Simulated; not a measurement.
Step 5 of the relaxation of Be on the Al site + 1 H in wurtzite AlN, charge 0: positions (Å) and forces (eV/Å). Method: PBE, PAW (plane waves to 420 eV). 2×2×2 shifted k-points, no spin polarisation. The relaxation began from host sites, with small random moves. Other starts of this defect can end lower.

```
97
Lattice="9.3908 0.0000 0.0000 0.0000 10.8435 0.0000 0.0000 0.0000 10.0363" Properties=species:S:1:pos:R:3:forces:R:3 pbc="T T T"
Be     0.0036     1.5006     5.1254   -0.0164   -0.2896    0.1107
Al     0.0013     3.5734     2.3747    0.0050    0.1686    0.4010
Al     1.5459     0.9068     2.5411    0.0110    0.0023   -0.1130
Al     1.6649     4.5210     5.0652   -0.3472   -0.0192   -0.2241
N      0.0013     1.7878     1.8742    0.0023   -0.0863   -0.0405
N      0.0013     3.8964     4.3028    0.0166   -0.4732    0.0991
N      1.5011     0.9335     4.4449   -0.1686   -0.0018    0.0957
N      1.5707     4.5117     1.8778    0.0675    0.0000   -0.1035
Al     0.0021     1.7862     9.9998   -0.0071    0.0486    0.0238
Al     0.0009     3.5726     7.4813    0.0120    0.1623    0.0191
Al     1.5516     0.9082     7.4809    0.1014    0.0118    0.0485
Al     1.5702     4.5126    10.0005    0.0208    0.0072    0.0386
N      0.0028     1.8023     6.8387   -0.0100   -0.1462   -0.1650
N      0.0016     3.6034     9.4112   -0.0056   -0.0694   -0.0159
N      1.5662     0.8995     9.4064   -0.0050   -0.0056   -0.0237
N      1.5750     4.5097     6.9392    0.0404   -0.0286    0.0841
Al     0.0013     7.2331     5.0169    0.0066   -0.0449   -0.0361
Al     0.0019     9.0350     2.5008    0.0043   -0.0290   -0.0468
Al     1.5744     6.3202     2.4863    0.0205   -0.0133    0.0216
Al     1.5535     9.9595     5.0049    0.0618   -0.1257   -0.0254
N      0.0022     7.2216     1.9060   -0.0072    0.0176    0.0099
N      0.0016     9.0263     4.4119    0.0008    0.0665    0.0129
N      1.5715     6.3132     4.4146    0.1692    0.2265    0.0381
N      1.5644     9.9452     1.9069   -0.0088    0.0109    0.0125
Al     0.0018     7.2293    10.0258    0.0004   -0.0311    0.0101
Al     0.0008     9.0376     7.5171    0.0104   -0.0557    0.0197
Al     1.5677     6.3271     7.5222   -0.0089   -0.0146   -0.0014
Al     1.5658     9.9454    10.0241    0.0072   -0.0312    0.0169
N      0.0017     7.2229     6.9260   -0.0073    0.0176    0.0031
N      0.0020     9.0336     9.4330   -0.0042    0.0208   -0.0042
N      1.5676     6.3244     9.4311   -0.0023    0.0237   -0.0238
N      1.5636     9.9332     6.9184    0.0002    0.0232   -0.0070
Al     3.1007     1.7902     5.0090    0.0872    0.0835    0.0125
Al     3.1322     3.6049     2.4902   -0.0579    0.0580   -0.0147
Al     4.6966     0.9009     2.5030    0.0115   -0.0074   -0.0167
Al     4.6980     4.5125     5.0065   -0.0079   -0.0097   -0.0099
N      3.1228     1.7984     1.9102   -0.0233   -0.0506    0.0453
N      3.1462     3.6031     4.4069    0.0474   -0.0678    0.0181
N      4.6974     0.9046     4.4163   -0.0127   -0.0052   -0.0098
N      4.6967     4.5158     1.9059    0.0019   -0.0087   -0.0040
Al     3.1254     1.7938    10.0274    0.0098    0.0293   -0.0094
Al     3.1429     3.5974     7.5282    0.0000    0.0306    0.0133
Al     4.6979     0.8984     7.5144   -0.0132   -0.0003    0.0116
Al     4.6967     4.5144    10.0285    0.0008    0.0034    0.0118
N      3.1367     1.8037     6.9216   -0.0471   -0.0371   -0.0200
N      3.1375     3.6053     9.4339    0.0125   -0.0236   -0.0122
N      4.6966     0.8995     9.4325    0.0076   -0.0039    0.0052
N      4.6967     4.5152     6.9212    0.0025    0.0044    0.0002
Al     3.1329     7.2410     5.0068   -0.0442   -0.0180   -0.0453
Al     3.1294     9.0417     2.4970   -0.0016   -0.0274    0.0021
Al     4.6976     6.3244     2.4982   -0.0041    0.0039    0.0129
Al     4.6974     9.9432     5.0061   -0.0145   -0.0035   -0.0053
N      3.1338     7.2287     1.9035    0.0056    0.0263   -0.0118
N      3.1251     9.0441     4.4118    0.0294    0.0610    0.0097
N      4.6969     6.3261     4.4153    0.0087   -0.0095   -0.0023
N      4.6974     9.9373     1.9021   -0.0011    0.0131    0.0073
Al     3.1334     7.2303    10.0240   -0.0043   -0.0245    0.0181
Al     3.1279     9.0388     7.5144    0.0235   -0.0307    0.0177
Al     4.6970     6.3244     7.5156   -0.0040   -0.0092    0.0025
Al     4.6974     9.9372    10.0243   -0.0029   -0.0061    0.0117
N      3.1309     7.2268     6.9203    0.0018    0.0128    0.0168
N      3.1307     9.0341     9.4311   -0.0068    0.0249   -0.0135
N      4.6970     6.3219     9.4308    0.0020   -0.0006   -0.0109
N      4.6967     9.9350     6.9212    0.0050    0.0014    0.0001
Al     6.2934     1.7891     5.0067   -0.0790    0.1051    0.0379
Al     6.2619     3.6051     2.4884    0.0496    0.0411    0.0112
Al     7.8475     0.9059     2.5415    0.0047    0.0162   -0.1205
Al     7.7307     4.5201     5.0639    0.3150   -0.0137   -0.2210
N      6.2722     1.7975     1.9105    0.0013   -0.0424    0.0268
N      6.2482     3.6024     4.4065   -0.0432   -0.0602    0.0036
N      7.8936     0.9343     4.4447    0.1832   -0.0138    0.0997
N      7.8228     4.5119     1.8786   -0.0586    0.0067   -0.1108
Al     6.2688     1.7928    10.0257   -0.0081    0.0363    0.0198
Al     6.2507     3.5979     7.5277   -0.0028    0.0200    0.0153
Al     7.8429     0.9097     7.4801   -0.0927   -0.0093    0.0470
Al     7.8237     4.5124    10.0018   -0.0219    0.0104    0.0226
N      6.2577     1.8037     6.9207    0.0496   -0.0289   -0.0193
N      6.2561     3.6053     9.4343   -0.0056   -0.0246   -0.0198
N      7.8287     0.8991     9.4060    0.0045   -0.0007   -0.0293
N      7.8182     4.5089     6.9376   -0.0337   -0.0228    0.0967
Al     6.2613     7.2417     5.0074    0.0328   -0.0261   -0.0453
Al     6.2651     9.0419     2.4984    0.0005   -0.0310   -0.0192
Al     7.8203     6.3203     2.4871   -0.0238   -0.0057    0.0139
Al     7.8412     9.9604     5.0046   -0.0650   -0.1292   -0.0239
N      6.2609     7.2290     1.9031   -0.0026    0.0271   -0.0040
N      6.2685     9.0446     4.4123   -0.0119    0.0571    0.0116
N      7.8217     6.3140     4.4153   -0.1607    0.2133    0.0326
N      7.8304     9.9450     1.9071    0.0006    0.0044    0.0134
Al     6.2609     7.2305    10.0236    0.0073   -0.0261    0.0178
Al     6.2658     9.0392     7.5141   -0.0183   -0.0310    0.0180
Al     7.8262     6.3258     7.5215    0.0147   -0.0024    0.0054
Al     7.8288     9.9451    10.0242   -0.0043   -0.0256    0.0154
N      6.2631     7.2265     6.9209   -0.0005    0.0185    0.0102
N      6.2640     9.0347     9.4307    0.0033    0.0169   -0.0125
N      7.8270     6.3242     9.4306   -0.0029    0.0184   -0.0212
N      7.8303     9.9337     6.9176   -0.0066    0.0296    0.0003
H      0.0022     4.8693     3.9699    0.0039    0.5191   -0.1379
```

The cell's energy here lies 0.051 eV above the relaxed end, reached after 8 steps.
